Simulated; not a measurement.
# Effect of Mo → Re on MoS2

The reference is MoS₂ in the 2H-MoS2 type structure (space group P6_3/mmc, No. 194; a = 3.149 Å, c = 12.092 Å; layered, stacked along the Cartesian z axis).

The change: full substitution Mo → Re, then cell and atoms are relaxed.

Level of theory: PBE-D3(BJ) (plane waves to 420 eV, PAW, no spin-orbit coupling), earlier PAW set. k-mesh 17×17×4 (Γ-centred); smearing 0.05 eV (Fermi–Dirac), for the changed cell.

```tsv
quantity	base	changed	shift
volume per atom	17.31 Å³	16.70 Å³	-0.61 Å³
density	5.12 g/cm³	8.30 g/cm³	+3.18 g/cm³
lattice parameter a	3.149 Å	3.109 Å	-0.0409 Å
c/a ratio	3.839	3.851	+0.012
space group	P6_3/mmc (No. 194)	P6_3/mmc (No. 194)	–
shortest interatomic distance	2.400 Å	2.400 Å	+0.0005 Å
band gap	0.78 eV	zero	–
```

Final structure:

```xyz
6
Lattice="3.1086 0.0000 0.0000 -1.5543 2.6921 0.0000 0.0000 0.0000 11.9713" Properties=species:S:1:pos:R:3 pbc="T T T"
Re     0.0000     1.7947     2.9928
Re     1.5543     0.8974     8.9785
S      0.0000     1.7947     7.3849
S      1.5543     0.8974     1.3992
S      1.5543     0.8974     4.5864
S      0.0000     1.7947    10.5721
```

Cost of the whole job for the changed cell (relaxation, final SCF and bands): around 6 core-minutes (rough).

No phonon test of stability was made. As relaxed here, ReS2 is a hypothetical phase, not in the database extracts checked. The final runs are not spin-polarised. ReS2 has a high density of states at the Fermi level and may be magnetic at this level.

The program is a code for electronic structure.
